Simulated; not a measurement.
**Hypothetical CdI2 type BeI2: thickness series**

The parent structure is BeI2 in the CdI2 type structure (space group P-3m1, No. 164; a = 3.7920 Å, c = 6.5845 Å; a hypothetical phase, not in the database extracts checked).

Free-standing slabs (3 atom(s) a layer) normal to the stacking axis with 15 Å of vacuum; in-plane cell relaxed.

Method: PBE-D3(BJ) (PAW; 420 eV plane waves; without spin-orbit coupling).

Notes on the quantities. excess energy per area of both faces: slab less bulk energy over the cell's area: twice a surface energy.

| variant | excess energy per area of both faces | in-plane lattice parameter a | thickness between the outermost nuclei | band gap | smallest direct gap |
|---|---|---|---|---|---|
| base | – | 3.792 Å | – | 2.39 eV | 2.99 eV |
| 1 layer | 0.26 J/m² | 3.799 Å | 3.02 Å | 2.46 eV | 3.00 eV |
| 2 layers | 0.27 J/m² | 3.797 Å | ___ | ___ | 2.93 eV |
| 3 layers | 0.27 J/m² | 3.795 Å | 16.21 Å | 2.41 eV | 2.91 eV |
| 4 layers | 0.27 J/m² | 3.794 Å | 22.80 Å | 2.40 eV | ___ |

**Question.** Complete the table.

**Answer.** 
- 2 layers, thickness between the outermost nuclei: 9.63 Å
- 2 layers, band gap: 2.42 eV
- 4 layers, smallest direct gap: 2.89 eV

The excess energy carries the mismatch between the slab's and the bulk's meshes. Spin-orbit coupling, missing from the scalar runs, can matter with I. Whether these cells are dynamically stable was not tested.
